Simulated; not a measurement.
# AgCl under a change: I on a Cl site, symmetric start

The reference is a 16-atom supercell of AgCl in the rock salt structure (space group Fm-3m, No. 225; a = 5.447 Å) at its relaxed geometry.

The change: a neutral I on a Cl site, symmetric start, atoms relaxed at fixed cell.

The values are results of Kohn–Sham DFT with the PBEsol functional, run with PAW and 420 eV plane waves, no spin-orbit coupling, not measurements. k-mesh 4×4×4 (Γ-centred); smearing 0.01 eV (Fermi–Dirac).

The pressure goes from zero to 2.6 GPa and the energy gained by relaxation is 0.13 eV. The largest displacement of a host atom from its site in the perfect cell comes out as 0.09 Å and the mean distance from the defect site to its nearest host atoms goes up by 0.09 Å, from 2.72 Å to 2.81 Å.

Final structure:

```xyz
16
Lattice="0.0000 5.4475 5.4475 5.4475 0.0000 5.4475 5.4475 5.4475 0.0000" Properties=species:S:1:pos:R:3 pbc="T T T"
I      0.0000     0.0000     0.0000
Cl     2.7237     2.7237     0.0000
Cl     2.7237     0.0000     2.7237
Cl     5.4475     2.7237     2.7237
Cl     0.0000     2.7237     2.7237
Cl     2.7237     5.4475     2.7237
Cl     2.7237     2.7237     5.4475
Cl     5.4475     5.4475     5.4475
Ag     2.7237     2.7237     2.7237
Ag     5.4475     5.4475     2.8110
Ag     5.4475     2.8110     5.4475
Ag     8.0839     5.4475     5.4475
Ag     2.8110     5.4475     5.4475
Ag     5.4475     8.0839     5.4475
Ag     5.4475     5.4475     8.0839
Ag     8.1712     8.1712     8.1712
```

Cost of the whole job for the changed cell (relaxation, final SCF and bands): roughly 3 core-minutes.

Other magnetic orders, which the real material may have, were not ruled out. In so small a cell the defect repeats every few ångströms: this is an ordered compound, not a dilute defect. The defect started on the symmetric site and kept its symmetry, so it may sit on a saddle. Starting moments died away, wholly or in part, for I on a Cl site; another magnetic solution may exist. The defect cell is spin-polarised and ends with 0.0 μB.
